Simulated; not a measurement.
Data:

```xyz
2
Lattice="0.0543 2.3636 2.3946 2.4030 0.0392 2.4097 2.3844 2.3601 0.0578" Properties=species:S:1:pos:R:3 pbc="T T T"
Ca     0.0000     0.0000     0.0000
O      2.4209     2.3815     2.4310
```

No spin polarisation.

Level of theory: PBEsol, no spin-orbit coupling. Settings: 12×12×12 k-points, 0.05 eV Fermi–Dirac smearing.

Question: Predict the valence-band top at Γ (three highest levels, from the VBM).

Answer: 0.00, 0.00, -0.12 eV.

Question: Predict the smallest direct gap.

Answer: 3.81 eV.

The cells carry an imposed strain or load. Whether these cells are dynamically stable was not tested. The cell was made from CaO in the rock salt structure (space group Fm-3m, No. 225) by this change: strain tensor (xx, yy, zz, yz, xz, xy) = (−0.71, −1.73, −0.43, +0.90, +1.53, +0.75) %.
